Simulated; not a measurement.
Take BeSe in the zinc blende structure (space group F-43m, No. 216; a = 5.129 Å) as the base.

The change: cell and atoms relaxed at a pressure of 0.7 GPa.

Levels (PAW): PBEsol (420 eV, spin-orbit coupling left out); r2SCAN (500 eV, no spin-orbit coupling).

The geometry is relaxed with PBEsol.

| Property | Value |
|---|---|
| PBEsol smallest direct gap | 4.35 eV |
| PBEsol lowest conduction level above the VBM at special points | X 2.45 eV; K 3.62 eV; U 3.62 eV; L 4.32 eV |
| PBEsol gap character | indirect, Γ → X |
| PBEsol width of the top valence band | 3.42 eV |

Predict the smallest direct gap, lowest conduction level above the VBM at special points, gap character and width of the top valence band from r2SCAN.

The smallest direct gap goes up by 0.91 eV, from 4.35 eV to 5.26 eV; the lowest conduction level above the VBM at special points changes from X 2.45 eV; K 3.62 eV; U 3.62 eV; L 4.32 eV to X 3.06 eV; K 4.24 eV; U 4.24 eV; L 5.01 eV; the gap character stays indirect, Γ → X; the width of the top valence band stays essentially unchanged (3.42 eV against 3.43 eV).

Single points use the geometry relaxed with PBEsol. Their cutoffs differ, which shifts pressures a little. Load acts through the strain it causes; cell and atoms are relaxed under it. No phonon test of stability was made.
